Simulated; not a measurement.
Base system: SnSe$_{2}$ in the CdI2 type structure (space group P-3m1, No. 164; layered, stacked along the Cartesian z axis).

```
CELL_PARAMETERS angstrom
      3.82584     0.00000     0.00000
     -1.91292     3.31327     0.00000
      0.00000     0.00000     6.23092
ATOMIC_POSITIONS crystal
  Sn 0.00000 0.00000 0.00000
  Se 0.33333 0.66667 0.25294
  Se 0.66667 0.33333 0.74706
```

Cartesian axes are those of the cell as printed.

Computed with r2SCAN+rVV10 (PAW; 500 eV plane waves; spin-orbit coupling left out).

Base values:

- Pressure = 0.0 kbar
- Band gap = 0.94 eV

Now apply this change: uniaxial strain ε_yy = +1.69 %, all other strain components held at zero; the atoms relax in the strained cell.

Estimate the effect on the pressure, band gap and energy relative to the base.

The pressure (mean of the normal stresses, compression positive) goes from zero to -8.3 kbar; the band gap drops by 0.064 eV (0.94 eV → 0.87 eV); the energy rises by 2.5 meV/atom.

No phonon test of stability was made.
